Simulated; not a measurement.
Input and output of a self-consistent single point for CrO₂ (P4_2/mnm, 6 atoms in the cell) (unnamed code).

Method: RPBE+U, PAW files made with PBE (plane waves; the unnamed code).

```yaml
crystal:
  lattice:
    - [4.42330, 0.00000, 0.00000]
    - [0.00000, 4.42330, 0.00000]
    - [0.00000, 0.00000, 2.92321]
  atoms:
    - { symbol: Cr, position: [0.00000, 0.00000, 0.50000], spin: 3.0 }
    - { symbol: Cr, position: [0.50000, 0.50000, 0.00000], spin: 3.0 }
    - { symbol: O, position: [0.19726, 0.19726, 0.00000] }
    - { symbol: O, position: [0.80274, 0.80274, 0.00000] }
    - { symbol: O, position: [0.30274, 0.69726, 0.50000] }
    - { symbol: O, position: [0.69726, 0.30274, 0.50000] }
```
(The spins are starting values, not results.)

Reference input (self-consistent single point, DFT, PBE+U, plane waves, PAW files): basis.ecutwfc = 30.9 Ry; kpoints.mp_grid.grid = 6 6 9; hamiltonian.xc = pbe; hamiltonian.pseudopotentials = {kind: paw} (the program's default PAW files); hamiltonian.hubbard.sites = [{species: Cr, l: d, u_eff: 3.7}] eV; hamiltonian.hubbard.projectors = ortho-atomic; magnetization.spin_polarized = true; scf.occupations.method = cold; scf.occupations.width = 0.0147 Ry. This run's input differs from it in these lines:

Unnamed-code input:
```diff
@@ -18,3 +18,3 @@
 hamiltonian:
-  xc: pbe
+  xc: rpbe
   pseudopotentials: { paw: { folder: ./paw }, kind: paw }
```

Log, with long lists cut:

```
SCF iter   1: F=—  HF=-9034.995688 eV  |F-HF|=—  |Δ(HF+E_count)|=         —  Δρ=7.11e-2 (↑4.94e-2 ↓7.11e-2)  dr2=5.21e0  dr2_m=7.05e-1  M=4.000 μB ∫|m|=5.866 μB  β_m=0.30  ethr=3.10e-3  ⟨swp⟩=4.5  Hψ=10971  notcnv=0
all-band conjugate gradients solve this SCF's bands
preconditioner: auto → Kerker (q_TF=auto, 2.685 Å⁻¹)
spin=Collinear: Kerker preconditioning applied to the charge; magnetization (m = ρ↑ − ρ↓) channel mixes plain (no charge-response kernel on spin).
   [... lines left out ...]
SCF iter  23: F=—  HF=-9036.669941 eV  |F-HF|=—  |Δ(HF+E_count)|=   2.69e-6  S|Δr|=    0.00e0  Δρ=3.52e-5 (↑3.52e-5 ↓9.03e-6)  dr2=3.17e-7  dr2_m=2.17e-7  M=4.000 μB ∫|m|=6.212 μB  β_m=0.89  ethr=5.19e-9  ⟨swp⟩=2.4  Hψ=5404  notcnv=0  defer=49
SCF iter  24: F=-9036.669942 eV  HF=-9036.669942 eV  |F-HF|=1.12e-8  |Δ(HF+E_count)|=   5.91e-7  S|Δr|=    0.00e0  Δρ=9.28e-6 (↑9.28e-6 ↓1.60e-6)  dr2=3.60e-8  dr2_m=1.33e-8  M=4.000 μB ∫|m|=6.212 μB  ethr=1.92e-10  ⟨swp⟩=7.1  Hψ=14368  notcnv=0
SCF 1 converged in 24 iterations: F = -9036.669942 eV  dr2 = 3.60e-8
the last iteration of the SCF fills more bands at one k-point than at another: 27 at σ=↑ k=2 and 29 at σ=↑ k=1 …
Stability not checked (fill_not_monotonic)
Magnetization: 4.0000 μB (28.0000 up, 24.0000 down)
Absolute magnetization: 6.2118 μB (∫|ρ↑−ρ↓|, with the PAW one-centre terms)
Spin contamination: 0.5747 ħ² per cell (⟨S²⟩ above its minimum at these occupations)
   [... lines left out ...]
Free energy (F): -9036.669942 eV
Fermi energy:    10.421320 eV
   [... lines left out ...]
--- Stress (GPa, compression-positive) ---
       14.692966       0.000000       0.000000
        0.000000      14.692966       0.000000
        0.000000       0.000000      18.195106
  P = ⅓ Tr σ = 15.8603 GPa (158.603 kbar)
  The stress holds the Pulay correction. Without it, at fixed plane waves, as pw.x and ABINIT print it: P = 15.4002 GPa
Occupation matrices written to occupation_matrices
```

The run converged in 24 iterations. 

The starting cell comes from a database of computed structures (which also holds hypothetical and non-ambient phases and stackings), without a prior relaxation at this level. Its lattice was rescaled by a random factor within 2.5 % of one. The magnetic order is the one reached from the typed start; others were not searched systematically. With U or open f shells several self-consistent states can exist. With a pressure of about 16 GPa the cell is away from its equilibrium volume at this level. The unnamed code's pressure includes its estimate of the finite-basis (Pulay) stress.

These are the values that this program gave, and no reference: magnets with a U can end in a higher state.
